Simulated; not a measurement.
# N on the 1x1 (111) surface of fcc Al, one in a 2x1 cell, started at the site 'top Al'

Computed with PBE (plane waves to 420 eV, PAW).

Model: 9-atom slab, 7.0 Å thick at the start under the adsorbate (thin: gaps and levels are the slab's own), 6x12x1 mesh, Fermi-Dirac 0.1 eV, dipole correction, 4 atoms held, the rest relaxed; start symmetry kept, larger cells not searched; spin-polarised, no spin-orbit, no U, no dispersion correction. The starting moment vanished. At the end it is bonded to 3 Al. In PBE it is, or lies within 0.03 eV of, the lowest of the starts that converged.

| Item | Result |
|---|---|
| adsorption energy against ½ N2(g) | -1.14 eV |
| work function of the top face | 4.74 eV |
| change of the work function | 0.71 eV |
| change of the step from the bottom to the top vacuum level, against the clean slab | 0.85 eV |
| energy released by relaxation | 4.59 eV |
| height of the binding atom over the mean of the host atoms within 0.3 Å of the top one | 0.710 bohr |
| magnetic moment of the cell | 0.00 μB |
| nearest host atoms of the binding atom (each atom of the cell listed once; the one at 1.79 Å also bonds through a periodic image) | Al at 1.79 Å, Al at 1.80 Å, Al at 3.52 Å |
| largest move of a host atom | 0.46 Å |
| note | in the relaxation the adsorbate left its starting site by 1.6 Å |
| cost | around 15 core-minutes (rough) |

A negative adsorption energy means that the adsorbate is more stable on the surface than in its reference.
